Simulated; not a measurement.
Start from KCl in the rock salt structure (space group Fm-3m, No. 225).

```yaml
crystal:
  lattice:
    - [0.00000, 3.12135, 3.12135]
    - [3.12135, 0.00000, 3.12135]
    - [3.12135, 3.12135, 0.00000]
  atoms:
    - { symbol: K, position: [0.00000, 0.00000, 0.00000] }
    - { symbol: Cl, position: [0.50000, 0.50000, 0.50000] }
```

Cartesian axes are those of the cell as printed.

Calculations: PBEsol, PAW, 420 eV (spin-orbit coupling left out).

Before the change:

| Quantity | Result |
|---|---|
| Band gap | 5.10 eV |
| Valence-band top at Γ | 0.00, 0.00, 0.00 eV |

Modification: tensile biaxial strain of 1.00 % in the plane normal to [001], as in epitaxy on a mismatched substrate; the out-of-plane cell vector and the atoms relax.

Q: Estimate the effect on the band gap, valence-band top at Γ and in-plane stress.

A: The band gap falls by 0.06 eV, from 5.10 eV to 5.04 eV; the valence-band top at Γ (three highest levels, from the VBM) becomes 0.00, -0.01, -0.01 eV (base: 0.00, 0.00, 0.00 eV); the mean in-plane stress (compression positive) is -0.4 GPa.

No phonon test of stability was made.
